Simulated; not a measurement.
Consider the following.

End structure of the (100) surface of germanium (in the relaxation 2 Ge–Ge bonds formed; each pair is nearly level, and one pair sits 1.0 Å above the other), started unpaired: 0 pairs of top atoms bonded, no caps (bottom of the slab: atoms bonded in pairs, one H on each, free):

```yaml
crystal:
  lattice:
    - [8.14587, 0.00000, 0.00000]
    - [0.00000, 8.14587, 0.00000]
    - [0.00000, 0.00000, 29.50000]
  atoms:
    - { symbol: Ge, position: [0.99886, 0.90648, 0.33672] }
    - { symbol: Ge, position: [0.99960, 0.59632, 0.33684] }
    - { symbol: Ge, position: [0.50087, 0.90620, 0.33679] }
    - { symbol: Ge, position: [0.50014, 0.59603, 0.33672] }
    - { symbol: Ge, position: [0.24996, 0.51660, 0.37970] }
    - { symbol: Ge, position: [0.24987, 0.98866, 0.37903] }
    - { symbol: Ge, position: [0.74982, 0.51353, 0.37967] }
    - { symbol: Ge, position: [0.74989, 0.98624, 0.38020] }
    - { symbol: Ge, position: [0.24980, 0.25209, 0.42424] }
    - { symbol: Ge, position: [0.24983, 0.75429, 0.43264] }
    - { symbol: Ge, position: [0.74984, 0.25013, 0.42525] }
    - { symbol: Ge, position: [0.74986, 0.74888, 0.43310] }
    - { symbol: Ge, position: [0.49926, 0.74943, 0.47973] }
    - { symbol: Ge, position: [0.49793, 0.24983, 0.47516] }
    - { symbol: Ge, position: [0.00046, 0.74940, 0.47974] }
    - { symbol: Ge, position: [0.00176, 0.24995, 0.47517] }
    - { symbol: Ge, position: [0.50000, 0.50000, 0.52647] }
    - { symbol: Ge, position: [0.50000, 0.00000, 0.52647] }
    - { symbol: Ge, position: [0.00000, 0.50000, 0.52647] }
    - { symbol: Ge, position: [0.00000, 0.00000, 0.52647] }
    - { symbol: Ge, position: [0.74997, 0.01112, 0.57422] }
    - { symbol: Ge, position: [0.74997, 0.50536, 0.57248] }
    - { symbol: Ge, position: [0.24998, 0.99372, 0.57640] }
    - { symbol: Ge, position: [0.24997, 0.48999, 0.57732] }
    - { symbol: Ge, position: [0.74984, 0.75644, 0.61993] }
    - { symbol: Ge, position: [0.74966, 0.27055, 0.62604] }
    - { symbol: Ge, position: [0.25005, 0.74128, 0.62622] }
    - { symbol: Ge, position: [0.24986, 0.23735, 0.62792] }
    - { symbol: Ge, position: [0.99861, 0.19539, 0.67663] }
    - { symbol: Ge, position: [0.99015, 0.75141, 0.67248] }
    - { symbol: Ge, position: [0.50086, 0.19541, 0.67672] }
    - { symbol: Ge, position: [0.50972, 0.75159, 0.67257] }
    - { symbol: Ge, position: [0.91751, 0.97091, 0.73132] }
    - { symbol: Ge, position: [0.90246, 0.47201, 0.69786] }
    - { symbol: Ge, position: [0.58103, 0.97108, 0.73156] }
    - { symbol: Ge, position: [0.59702, 0.47200, 0.69791] }
    - { symbol: H, position: [0.99670, 0.97207, 0.28717] }
    - { symbol: H, position: [0.00007, 0.53092, 0.28726] }
    - { symbol: H, position: [0.50288, 0.97142, 0.28721] }
    - { symbol: H, position: [0.49961, 0.53036, 0.28716] }
```

Set-up: 40 atoms, 13.1 Å thick at the start with caps and adatoms (thin: gaps and levels are the slab's own); mesh 4x4x1; 0.025 eV smearing; dipole correction on; single point; no symmetry held, on the structure that PBE left; no spin, no spin-orbit, no U. In PBE it lies 0.04 eV a 1x1 cell over the lowest computed structure of the same composition (2 pairs of surface atoms bonded, no caps, spin-polarised start).

Question: Predict the highest filled level below the top vacuum level from r2SCAN, at the PBE geometry run with an electronic-structure code.

Answer: 4.81 eV

Question: What is the computed gap of the slab on its k-mesh (r2SCAN, at the PBE geometry)?

Answer: 0.21 eV
